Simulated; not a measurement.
Consider a 32-atom cell of In(As,Sb) started in the zinc blende structure, site fractions As 0.375, Sb 0.625, short-range order -0.07 in the first shell of the mixed sites (0 is random, a negative value favours unlike neighbours), space group Cm at the end. Its start:

```yaml
crystal:
  lattice:
    - [-6.46622, 6.46618, 6.46635]
    - [6.46604, -6.46605, 6.46604]
    - [6.46635, 6.46618, -6.46622]
  atoms:
    - { symbol: In, position: [0.01517, 0.26510, 0.76532] }
    - { symbol: In, position: [0.00213, 0.51705, 0.51696] }
    - { symbol: In, position: [0.99833, 0.74839, 0.24833] }
    - { symbol: In, position: [0.25040, 0.98300, 0.75221] }
    - { symbol: In, position: [0.98475, 0.99991, 0.99991] }
    - { symbol: In, position: [0.26721, 0.26923, 0.51721] }
    - { symbol: In, position: [0.26696, 0.51705, 0.25213] }
    - { symbol: In, position: [0.49829, 0.74823, 0.74829] }
    - { symbol: In, position: [0.25039, 0.73518, 0.98351] }
    - { symbol: In, position: [0.50221, 0.98300, 0.50040] }
    - { symbol: In, position: [0.51532, 0.26510, 0.26517] }
    - { symbol: In, position: [0.73337, 0.50001, 0.73474] }
    - { symbol: In, position: [0.48474, 0.50001, 0.98337] }
    - { symbol: In, position: [0.73351, 0.73518, 0.50038] }
    - { symbol: In, position: [0.74991, 0.99991, 0.23475] }
    - { symbol: In, position: [0.74975, 0.23472, 0.99975] }
    - { symbol: As, position: [0.25456, 0.50481, 0.00383] }
    - { symbol: As, position: [0.25781, 0.74483, 0.74949] }
    - { symbol: Sb, position: [0.25497, 0.00443, 0.50497] }
    - { symbol: Sb, position: [0.50016, 0.25434, 0.00009] }
    - { symbol: Sb, position: [0.25099, 0.25549, 0.25054] }
    - { symbol: As, position: [0.50435, 0.51297, 0.75435] }
    - { symbol: As, position: [0.49949, 0.74483, 0.50781] }
    - { symbol: As, position: [0.73659, 0.98665, 0.98659] }
    - { symbol: Sb, position: [0.49563, 0.99503, 0.24467] }
    - { symbol: Sb, position: [0.75009, 0.25434, 0.75016] }
    - { symbol: As, position: [0.75383, 0.50481, 0.50456] }
    - { symbol: Sb, position: [0.99915, 0.74508, 0.98974] }
    - { symbol: Sb, position: [0.73974, 0.74508, 0.24915] }
    - { symbol: Sb, position: [0.99467, 0.99503, 0.74563] }
    - { symbol: Sb, position: [0.00054, 0.25549, 0.50099] }
    - { symbol: Sb, position: [0.00501, 0.49578, 0.25501] }
```

The mixing enthalpy is taken against the end members in the zinc blende type, relaxed in the same cell and mesh.

Method: PBE (plane waves to 420 eV, PAW). Spin–orbit coupling is left out; with elements this heavy it can move edges by tenths of an eV. Its k-point mesh 3×3×3, Fermi–Dirac width 0.01 eV.

```json
[
 {"end member": "InAs", "weight": "0.375", "volume per atom (Å³)": "29.65", "PBE gap (eV)": "0.00"},
 {"end member": "InSb", "weight": "0.625", "volume per atom (Å³)": "36.43", "PBE gap (eV)": "0.00"}
]
```

**Question.** Predict the alloy's volume, bond lengths, mixing enthalpy and gap.

**Answer.** 
```
Quantity                                                                                                Value
----------------------------------------------------------  -------------------------------------------------
volume per atom                                                                                      33.81 Å³
In–Sb bonds                                                      2.857 Å on average, from 2.832 to 2.891 (40)
As–In bonds                                                      2.711 Å on average, from 2.679 to 2.758 (24)
mixing enthalpy per site of the mixed sublattice                                                       27 meV
departure of the mean lattice parameter from Vegard's line  under 0.15 %, inside the noise of the relaxations
PBE gap over the mesh and listed points off it                                            closed or nearly so
```
